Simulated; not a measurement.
4H silicon carbide: the defect V_C

Calculation: PBE, PAW (plane waves to 420 eV). Cell: 96 sites, 3×2×1; final energies on a 2×2×2 shifted mesh. Site at the start: the C(k) site. Energies of charged states are corrected for periodic images (point charge plus alignment at distant sites). Dielectric constants: PBE linear response of the host. Host gap at this level: 2.23 eV. These values are not converged in cell size to better than tenths of an eV. The semilocal functional narrows the gap, so deep levels can fall outside it. Spin–orbit coupling is left out. Each state is the lowest found from its start.

Formation energies E_f are given with the Fermi level at the valence-band maximum. Chemical conditions: C-rich (Δμ(C) = 0.00 eV; only phases computed here count, gases as isolated molecules at 0 K); Si-rich (Δμ(C) = -0.41 eV; only phases computed here count, gases as isolated molecules at 0 K). Reference phases: C: graphite.

```csv
charge,moment (μB),largest move off a lattice site (Å),image correction with alignment (eV),"E_f, C-rich (eV)","E_f, Si-rich (eV)"
+2,not spin-polarised,0.17,0.47,2.06,1.65
+1,1.0,0.11,0.07,3.15,2.74
0†,not spin-polarised,0.24,0.00,4.35,3.94
−1,1.0,0.34,0.26,6.39,5.98
−2†,not spin-polarised,0.62,0.87,–,–
```

† Not settled in this cell, so no level is given: charge 0: no spin-polarised start tried; charge −2: level within 0.1 eV of a band edge or past it.

Transition levels above the valence-band maximum: ε(+2/+1) = 1.09 eV. With a charge missing or unsettled, these needn't be thermodynamic levels.

Flagged in the runs: a host whose relaxation on this sampling wasn't shown to rest, a strain field that reaches the edge of the cell.

All states together cost very roughly 70 core-minutes.
